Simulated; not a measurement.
System: F vacancy in ScF3 (R-3c) (charge state +1). Method: PBE, PAW (plane waves to 420 eV).

Cell of 96 host sites held at the relaxed PBE lattice; the Γ point alone; Fermi-Dirac width 0.01 eV, spin-restricted; finite-size errors left in. Static, classical nuclei. The charge state is imposed; whether it is stable for some Fermi level was not computed. Forms of the defect that were not tried may lie lower.

Barriers: single points on a 2×2×2 k-point mesh shifted by half a step along c at the bands' geometries.

The step: one F atom jumps into the vacancy from a nearby F site. Atoms about the jump, Cartesian Å from the middle of the jump, before and after:

```tsv
atom	x0	y0	z0	x1	y1	z1
F1	-0.66	1.14	0.00	0.66	-1.14	0.00
Sc2	-0.90	-0.33	-1.34	-0.74	-0.61	-1.34
F3	0.76	0.31	-2.25	0.65	0.50	-2.25
F4	-2.05	-1.27	0.01	-2.13	-1.14	0.01
F5	0.69	2.09	2.33	0.65	1.96	2.17
F6	2.02	-0.41	2.17	2.15	-0.44	2.33
Sc7	-0.73	2.89	1.15	-0.74	3.08	1.27
Sc8	2.30	-2.18	1.27	2.14	-2.08	1.15
F9	-0.64	-2.09	-2.25	-0.74	-2.16	-2.45
F10	-2.24	0.44	-2.45	-2.13	0.49	-2.25
F11	0.64	-2.83	2.18	0.69	-2.91	2.29
F12	-2.18	2.05	2.29	-2.13	1.97	2.18
F13	0.69	3.71	-0.04	0.66	3.61	-0.07
F14	3.46	-1.24	-0.07	3.56	-1.26	-0.04
```

Task: Where do these atoms stand at the saddle point, and how high is it?

Result: 
```tsv
atom	x	y	z
F1	0.07	0.05	0.21
Sc2	-0.85	-0.49	-1.36
F3	0.61	0.36	-2.49
F4	-2.32	-1.34	-0.22
F5	0.71	2.09	2.35
F6	2.17	-0.42	2.35
Sc7	-0.70	2.98	1.26
Sc8	2.23	-2.09	1.26
F9	-0.55	-2.22	-2.24
F10	-2.20	0.63	-2.24
F11	0.60	-2.79	2.18
F12	-2.12	1.92	2.19
F13	0.66	3.51	-0.10
F14	3.37	-1.18	-0.10
```
It lies 0.47 eV above the start and 0.47 eV above the end. The saddle point's order was not checked, and it lies on a symmetry element of the cell, where a band can be held.
